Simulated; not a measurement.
Start from InAgTe$_{2}$ in the chalcopyrite structure (space group I-42d, No. 122; a = 6.569 Å, c = 12.999 Å). Axes: x, y, z lie along a, b, c of the conventional cell.

The values are results of PBE, scalar-relativistic without spin-orbit coupling, not measurements.

Strains are applied to the cell and any free atomic positions relax.

One change was made to it. Results:

```tsv
quantity	base	after
shortest interatomic distance	281.3 pm	282.1 pm
energy relative to the base (free energy F)	0 meV/atom	+0.3 meV/atom
pressure (mean of the normal stresses, compression positive)	0.0 GPa	-0.3 GPa
```

Question: Which change produced these results?
A. uniaxial strain ε_xx = +2.25 %
B. uniaxial strain ε_xx = +3.00 %
C. uniaxial strain ε_xx = +0.75 %
D. uniaxial strain ε_xx = +1.50 %

Answer: C, uniaxial strain ε_xx = +0.75 %. For comparison, the shortest interatomic distance in the other runs: uniaxial strain ε_xx = +2.25 % gives 283.8 pm; uniaxial strain ε_xx = +3.00 % gives 284.6 pm; uniaxial strain ε_xx = +1.50 % gives 283.0 pm.

Stability against distortions was not tested. All final runs are without spin polarisation.
